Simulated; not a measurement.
# Worked example: self-consistent single point of ZnF2 (P4_2/mnm, 6 atoms in the cell) in the unnamed code

Method: PBE (plane waves, PAW; the unnamed code).

This input was run:

Unnamed-code input:
```yaml
# ZnF2
crystal:
  lattice:
    - [4.700000, 0.000000, 0.000000]
    - [0.000000, 4.700000, 0.000000]
    - [0.000000, 0.000000, 3.130000]
  atoms:
    - { symbol: Zn, position: [0.000000, 0.000000, 0.000000] }
    - { symbol: Zn, position: [0.500000, 0.500000, 0.500000] }
    - { symbol: F, position: [0.303000, 0.303000, 0.000000] }
    - { symbol: F, position: [0.803000, 0.197000, 0.500000] }
    - { symbol: F, position: [0.197000, 0.803000, 0.500000] }
    - { symbol: F, position: [0.697000, 0.697000, 0.000000] }
basis:
  ecutwfc: 420.0
kpoints:
  mp_grid: { grid: [5, 5, 7] }
hamiltonian:
  xc: pbe
  pseudopotentials: { kind: paw }
scf:
  occupations: { method: fermi_dirac, width: 0.01 }
output:
  forces: true
  eigenvalues: true
  stress: true
```

Log, with long lists cut:

```
WARN dft: RAYON_NUM_THREADS=1 ignored (pool sized by the plan → 1); use --threads N
Pseudopotentials: kind: paw
Pseudopotential: Zn, paw, valence charge 12
Pseudopotential: F, paw, valence charge 7
Crystal: 6 atoms, lattice volume = 69.142 Å³
Basis set: ecut = 420 eV, 1379 PW (Γ), exchange–correlation on 64×64×48 points (8 copies of the dense FFT grid, shifted against one another)
Bands: 32, of which v1, the nominal top of the filled ones, is band 26 counted from 1 (25 counted from 0)
Symmetry: 16 space group operations
Space group: P42/mnm (ITA 136), of the structure as read, at distance tolerance 4.1e-5 Å
k-points: 24 of 175
Initial density: superposition of atomic densities (neutral atoms: chi_scale 0, normalization atom), corrected by the library's trained network
Initial wavefunctions: pseudopotential atomic-orbital guess
Eigensolver: davidson
Functional: x = pbe(κ = 0.804, μ = 0.2195149727645171), c = pbe(β = 0.06672455060314922)
SCF iter   1: F=—  HF=-9874.119470 eV  |F-HF|=—  |Δ(HF+E_count)|=         —  Δρ=8.92e-4  dr2=1.65e-4  ethr=1.77e-3  ⟨swp⟩=6.4  Hψ=3419  notcnv=0
all-band conjugate gradients solve this SCF's bands
preconditioner: auto → Resta (q_TF=auto, 2.602 Å⁻¹)
SCF iter   2: F=—  HF=-9874.120361 eV  |F-HF|=—  |Δ(HF+E_count)|=   8.91e-4  Δρ=4.53e-4  dr2=5.19e-5  ethr=3.16e-7  ⟨swp⟩=2.6  Hψ=1812  notcnv=0  defer=45
SCF iter   3: F=—  HF=-9874.120397 eV  |F-HF|=—  |Δ(HF+E_count)|=   3.63e-5  Δρ=2.40e-4  dr2=1.36e-5  ethr=9.98e-8  ⟨swp⟩=2.0  Hψ=1209  notcnv=0  defer=45
SCF iter   4: F=—  HF=-9874.120469 eV  |F-HF|=—  |Δ(HF+E_count)|=   7.20e-5  Δρ=5.93e-5  dr2=1.97e-6  ethr=2.61e-8  ⟨swp⟩=2.0  Hψ=1367  notcnv=0  defer=45
SCF iter   5: F=—  HF=-9874.120470 eV  |F-HF|=—  |Δ(HF+E_count)|=   9.11e-7  Δρ=3.27e-5  dr2=4.66e-7  ethr=3.80e-9  ⟨swp⟩=2.0  Hψ=1256  notcnv=0  defer=45
SCF iter   6: F=-9874.120470 eV  HF=-9874.120470 eV  |F-HF|=6.22e-8  |Δ(HF+E_count)|=   9.57e-9  Δρ=9.63e-6  dr2=4.26e-8  ethr=1.92e-10  ⟨swp⟩=5.5  Hψ=3457  notcnv=0
SCF 1 converged in 6 iterations: F = -9874.120470 eV  dr2 = 4.26e-8
SCF converged after 6 iterations
Free energy (F): -9874.120470 eV
Harris-Foulkes:  -9874.120470 eV  (|F-HF|=6.22e-8)
Internal energy: -9874.120470 eV  (E = F + TS)
E sigma→0 (E₀):  -9874.120470 eV
Fermi energy:    5.589416 eV
--- Per-component energies (eV) ---
  E_band       = -100.214088
  E_kinetic    = 1088.432959
  E_local      = -5759.464333  (includes V_loc(G=0)·N_el)
  E_nonlocal   = 1544.397418
  E_hartree    = 2312.712923
  E_xc         = -588.913097
  E_vxc        = -507.353181  (∫ρ·V_xc dr)
  E_paw        = -4477.898680  (= ΣΔE_a)
  E_vpaw       = -1091.662911  (= ΣTr[D̂ρ^β])
  E_aug_tail   = 0.007489  (compensation charges beyond the density's cutoff)
  E_ewald      = -3993.395149
  E_smearing   = -0.000000  (= −TS)
  E_closure    = -0.000000  (closes the sum)
  Σ components = -9874.120470   (vs F -9874.120470, Δ=0.00e0)
--- Forces (eV/Å), atoms counted from 1 ---
  atom   1  Zn     0.00000000    -0.00000000     0.00000000
  atom   2  Zn     0.00000000     0.00000000     0.00000000
  atom   3  F     -0.01401015    -0.01401015     0.00000000
  atom   4  F     -0.01401015     0.01401015     0.00000000
  atom   5  F      0.01401015    -0.01401015     0.00000000
  atom   6  F      0.01401015     0.01401015     0.00000000
  max |Σ_I F_I| component: 0.00e0 eV/Å
--- Stress (GPa, compression-positive) ---
        6.144817       0.000000       0.000000
        0.000000       6.144817       0.000000
        0.000000       0.000000       6.862626
  P = ⅓ Tr σ = 6.3841 GPa (63.841 kbar)
  The stress holds the Pulay correction. Without it, at fixed plane waves, as pw.x and ABINIT print it: P = 5.5326 GPa
--- Band table (eV; the first three rows and the last of 24) ---
  k-point 0: bands = ["-18.0793", "-17.3047", "-17.3047", "-17.2613", "-2.4391", "-1.5744", "-0.7943", "-0.7943", "-0.7407", "0.4120", "0.4120", "0.5566", "0.6879", "0.7627", "0.8043", "0.8043", "0.8543", "1.2707", "1.7501", "2.1570", "2.2624", [...]
  k-point 1: bands = ["-18.0125", "-17.2954", "-17.2954", "-17.2707", "-2.2771", "-1.5087", "-0.8308", "-0.8308", "-0.6221", "0.0313", "0.5394", "0.5663", "0.5663", "0.6957", "0.6957", "0.7625", "0.8511", "1.4194", "1.6405", "2.1368", "2.2886", [...]
  k-point 2: bands = ["-17.8368", "-17.3160", "-17.2745", "-17.2745", "-1.8517", "-1.3634", "-0.7983", "-0.7983", "-0.6449", "-0.2958", "-0.0636", "0.3570", "0.3570", "0.7213", "0.8387", "0.8510", "0.8510", "1.1140", "2.0284", "2.0875", "2.3058", [...]
  k-point 23: bands = ["-17.4928", "-17.4700", "-17.2990", "-17.2912", "-1.6790", "-1.5997", "-1.0230", "-0.9178", "-0.7078", "-0.5061", "-0.2232", "-0.1388", "0.5169", "0.5537", "0.9145", "0.9250", "1.1008", "1.2079", "1.9695", "2.0976", "2.2872", [...]
```

The run converged in 6 iterations.

The starting cell has typed, rounded lattice constants, without a prior relaxation at this level. With a pressure of about 6 GPa the cell is away from its equilibrium volume at this level. The unnamed code's pressure includes its estimate of the finite-basis (Pulay) stress. Without the estimate this run gives 5.53 GPa.
